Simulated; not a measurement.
**Convergence test for MgAl2O4 (Fd-3m, 14 atoms in the cell)**

```
MgAl2O4
1.0
    0.00000     3.95980     3.95980
    3.95980     0.00000     3.95980
    3.95980     3.95980     0.00000
Mg Al O
2 4 8
Direct
  0.25000   0.25000   0.25000
  0.00000   0.00000   0.00000
  0.12500   0.62500   0.62500
  0.62500   0.62500   0.12500
  0.62500   0.12500   0.62500
  0.62500   0.62500   0.62500
  0.86128   0.86128   0.86128
  0.83384   0.38872   0.38872
  0.86128   0.86128   0.41616
  0.38872   0.83384   0.38872
  0.41616   0.86128   0.86128
  0.38872   0.38872   0.38872
  0.86128   0.41616   0.86128
  0.38872   0.38872   0.83384
```

Method: PBE0, PAW files made with PBE (plane waves).

The starting cell comes from a database of computed structures (which also holds hypothetical and non-ambient phases and stackings), without a prior relaxation at this level. Its lattice was rescaled by a random factor within 2.5 % of one. In the base run, with a pressure of about 14 GPa the cell is away from its equilibrium volume at this level. The program's pressure includes its estimate of the finite-basis (Pulay) stress.

Held fixed: basis.ecutwfc = 420 eV; hamiltonian.xc = pbe0; hamiltonian.pseudopotentials = {kind: paw} (the program's default PAW files); scf.occupations.method = fermi_dirac; scf.occupations.width = 0.05 eV.

F is the free energy of the whole cell (14 atoms).

The series runs over kpoints.mp_grid.grid = 1 1 1; 2 2 2; 3 3 3; 5 5 5.

Problem. From which setting on does the energy stay within 2 meV/atom of the last one?

Solution. From kpoints.mp_grid.grid = 3 3 3 on; the one before it is off by more than 2 meV/atom. Only the last setting checks this, so the series should go further.

Problem. From which setting on does the pressure stay within 0.2 GPa of the last one?

Solution. From kpoints.mp_grid.grid = 2 2 2 on; the one before it is off by 6.4 GPa. The value it settles on is 14.0 GPa at this level of theory and with the other settings as held.

```tsv
kpoints.mp_grid.grid	F (eV/cell)	pressure (GPa)	largest force (eV/Å)	gap on the mesh (eV)	k-points
1 1 1	-10554.906	20.45	0.251	8.612	1
2 2 2	-10561.762	14.10	0.393	8.588	3
3 3 3	-10561.837	14.02	0.405	8.568	4
5 5 5	-10561.839	14.02	0.405	8.564	10
```

The gap is read on the k-point mesh of the run and can differ from the gap over the whole zone at this level.

Keys are those of the program.
